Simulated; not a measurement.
zinc blende GaP, (001) cell, strained to GaP +1.0% (held in plane at the lattice of GaP strained by +1 %): strain +1.01 and +1.01 % in plane, -0.84 % along the normal after relaxing.

```yaml
crystal:
  lattice:
    - [3.93283, 0.00000, 0.00000]
    - [0.00000, 3.93283, 0.00000]
    - [0.00000, 0.00000, 5.45971]
  atoms:
    - { symbol: Ga, position: [0.00000, 0.00000, 0.00000] }
    - { symbol: P, position: [0.50000, 0.00000, 0.25000] }
    - { symbol: Ga, position: [0.50000, 0.50000, 0.50000] }
    - { symbol: P, position: [0.00000, 0.50000, 0.75000] }
```

Values marked by level come from PBE (plane waves to 420 eV, PAW); r2SCAN (plane waves to 500 eV, PAW); PBE with spin-orbit coupling (plane waves to 420 eV, PAW); HSE06 (plane waves to 420 eV, PAW); HSE06 with spin-orbit coupling (plane waves to 420 eV, PAW). Geometries and values that name no level are of the first. Values not marked SOC have no spin–orbit coupling; PBE gaps are too small against experiment. Its k-point mesh 8×8×6, Fermi–Dirac width 0.01 eV. HSE06 ran on meshes of its own (5×5×4, 4×4×3); its edges and gaps are taken over the mesh and over extra points off it, mostly where PBE has its edges.

All levels ran on one geometry.

| level | mesh | gap (eV) | valence edge over the mean potential (eV) | conduction edge (eV) |
|---|---|---|---|---|
| PBE | 8×8×6 | 1.42 | 3.32 | 4.74 |
| r2SCAN | 8×8×6 | 1.73 | 3.14 | 4.87 |
| HSE06 | 5×5×4 | ? | ? | ? |
| PBE+SOC | 8×8×6 | 1.41 | 3.33 | 4.74 |
| HSE06+SOC | 4×4×3 | ? | ? | ? |

Q: What belongs in the gaps?

A: 
- HSE06, gap (eV): 2.21
- HSE06, valence edge over the mean potential (eV): 2.90
- HSE06, conduction edge (eV): 5.11
- HSE06+SOC, gap (eV): 2.21
- HSE06+SOC, valence edge over the mean potential (eV): 2.92
- HSE06+SOC, conduction edge (eV): 5.13
